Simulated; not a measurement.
The parent structure is GaN in the wurtzite structure (space group P6_3mc, No. 186; a = 3.183 Å, c = 5.185 Å).

Calculations: PBEsol, scalar-relativistic without spin-orbit coupling.

For the base:

```
Item                                  Value
---------------------  --------------------
Valence-band top at Γ  0.00, 0.00, -0.04 eV
Pressure                           0.00 GPa
```

Perturbation: every lattice vector is shortened by 0.60 %, atoms relaxed at fixed cell.

Task: What happens to the valence-band top at Γ and pressure?

Result: The valence-band top at Γ (three highest levels, from the VBM) changes from 0.00, 0.00, -0.04 eV to 0.00, 0.00, -0.05 eV, a step no larger than the last digit shown, so the splitting hardly changes; the pressure (mean of the normal stresses, compression positive) goes from zero to 3.54 GPa.

The levels and masses belong to the bands next to the band gap. The cells carry an imposed strain or load. Stability against distortions was not tested.
